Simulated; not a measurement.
A relaxed cell of amorphous silicon (Si64) (2.22 g/cm³) is scaled in volume and its atoms relax again. These are PBE, scalar-relativistic without spin-orbit coupling (plane waves to 420 eV, PAW) values and carry that method's errors. Sampling: one k-point at (1/4, 1/4, 1/4); Fermi-Dirac width 0.05 eV; no spin polarisation.

A CHGNet melt-quench gave the starting glass, which DFT then relaxed. The hot cell started wider than the set density and was brought back towards it in steps. It is the lowest in DFT energy of 2 quenches. It is a model cell: composition and starting density were chosen by hand, and all elements were melted together. No dispersion term was used. A short ab initio anneal came between quench and relaxation. Its density started from a set value of 2.17 and ended at 2.22 g/cm³. The quench (nominally 120 K/ps over its main leg) was far faster than any real one, so the model tends to hold more defects than a real film. One small periodic cell is one sample of the glass; other quenches scatter about these values. Volume and shape were free in the relaxation. On a 2×2×2 Γ-centred mesh force components of up to 0.18 eV/Å stay, since the relaxation ran on one k-point at (1/4, 1/4, 1/4).

Neighbours within Si-Si 2.68 Å count as bonded.

Unscaled, the mean coordination (metal atoms count anions alone where O, N, F or Cl are present) is Si 4.03.

Problem. Give density, energy change, pressure and coordination after each scaling.

Solution. 
```csv
volume change,density (g/cm3),energy change (meV/atom),pressure (GPa),coordination Si
-6 %,2.37,+1,3.3,4.06
+6 %,2.10,+11,-2.7,4.00
```
The +1 meV/atom at -6 % is no purely elastic cost: it is far less than the work that a pressure rising to 3.3 GPa implies. The atoms rearranged into a lower-lying structure as they relaxed, so the two rows don't lie on one smooth energy-volume curve.
